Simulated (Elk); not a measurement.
# How far to go with the k-point mesh: KF (I4mm, 2 atoms in the cell)

```
KF
1.0
    0.00000     2.68838     2.68838
    2.68838     0.00000     2.68838
    2.68838     2.68838     0.00000
K F
1 1
Direct
  0.00930   0.00930   0.99070
  0.50000   0.50000   0.50000
```

Computed with PBE, all-electron FP-LAPW, Elk's shipped species files, default APW+lo basis (Elk).

Base settings: xctype = 20; rgkmax = 7; stype = 3; swidth = 0.00183747 Ha; ngridk = 4 4 4.

The second cell is the first with its lattice scaled by 0.98.

Only quantities that move along the ladder and can be compared are tabulated.

Core times come from one kind of shared machine, to one figure; runs under 30 s give none.

The starting cell has typed, rounded lattice constants, without a prior relaxation at this level. Its lattice was rescaled by up to half a per cent. One atom was moved a little off its site on purpose. Values depend on the basis (sphere radii, cutoffs, local orbitals), which need not be converged.

| ngridk | free energy less the last step's (meV/atom) | energy of the compressed cell less the first (meV/atom) | core time / last (rough) |
|---|---|---|---|
| 2 2 2 | 9.96 | 27.96 | – |
| 3 3 3 | 2.25 | 22.26 | – |
| 4 4 4 | -1.48 | 29.49 | – |
| 5 5 5 | -0.83 | 28.90 | – |
| 6 6 6 | -0.34 | 29.16 | – |
| 7 7 7 | 0.01 | 29.53 | – |
| 8 8 8 | -0.05 | 28.09 | – |
| 9 9 9 | -0.14 | 28.90 | – |
| 10 10 10 | 0.00 | 28.64 | – |
| 11 11 11 | 0.10 | 28.72 | 0.5 |
| 12 12 12 | -0.36 | 29.09 | 0.7 |
| 14 14 14 | 0.00 | 28.91 | 1 |

Coarsest ngridk that holds the energy of the compressed cell less the first within 0.5 meV/atom of the last step, with all finer ones: 9 9 9; the step before is off by 0.82 meV/atom.

Coarsest ngridk that holds the free energy within 1 meV/atom of the last step, with all finer ones: 5 5 5; the step before is off by 1.5 meV/atom.

The energy difference between the two cells stays within 1 meV/atom of the last step's from 4 4 4 on, the total only from 5 5 5 on: much of the error is common to both cells and cancels.
